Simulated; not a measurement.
## Response to strain in Co3Mo

Consider Co3Mo (space group P6_3/mmc, No. 194; a = 5.0389 Å, c = 4.0299 Å; weakly magnetic (sensitive to the mesh)). Axes: x lies along a and z along c of the hexagonal cell.

Strains are applied to the cell and any free atomic positions relax; under biaxial strain the out-of-plane vector relaxes too.

Level of theory: PBEsol/PAW, no SOC.

Notes on the quantities. pressure: mean of the normal stresses, compression positive.

| change | magnetic state | pressure | largest site moment | shortest interatomic distance |
|---|---|---|---|---|
| base | weakly magnetic (sensitive to the mesh) | 0.0 GPa | 0.29 μB | 4.622 bohr |
| biaxial strain −3.04 %, plane normal [001], relaxed out of plane | weakly magnetic (sensitive to the mesh) | 14.1 GPa | 0.20 μB | 4.490 bohr |
| isotropic strain −3.53 % | non-magnetic | 40.1 GPa | 0.00 μB | 4.450 bohr |
| uniaxial strain ε_yy = +1.46 % | weakly magnetic (sensitive to the mesh) | -4.0 GPa | 0.32 μB | 4.628 bohr |
| tensor shear ε_xz = +0.49 % | weakly magnetic (sensitive to the mesh) | 0.0 GPa | 0.29 μB | 4.622 bohr |

Other magnetic orders, which the real material may have, were not ruled out. Without a gap, meshes like the base's 11×11×12 leave anisotropic stresses uncertain by several tenths of a GPa, and small strain energies with them. No phonon test of stability was made. Seeded moments were not kept for the base and isotropic strain −3.53 %.
